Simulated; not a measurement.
The reference is ScBi in the rock salt structure (space group Fm-3m, No. 225; a = 5.940 Å; a cell from a computed database, its experimental status unchecked; relaxed with 0.1 eV smearing).

Perturbation: the cell is scaled by 1.0222 in all directions, atoms relaxed at fixed cell.

Levels (PAW): PBEsol (420 eV, scalar-relativistic without spin-orbit coupling); PBEsol+SOC (420 eV, noncollinear with spin-orbit coupling).

The geometry is relaxed with PBEsol.

- PBEsol pressure: -3.7 GPa

Task: What does PBEsol+SOC give at this geometry for the pressure?

Result: The pressure shrinks by 0.2 GPa to -3.9 GPa.

Single points use the geometry relaxed with PBEsol. Differences between runs with and without spin-orbit coupling are approximate. The cells carry an imposed strain or load. No phonon test of stability was made. The runs without spin-orbit coupling are not spin-polarised.
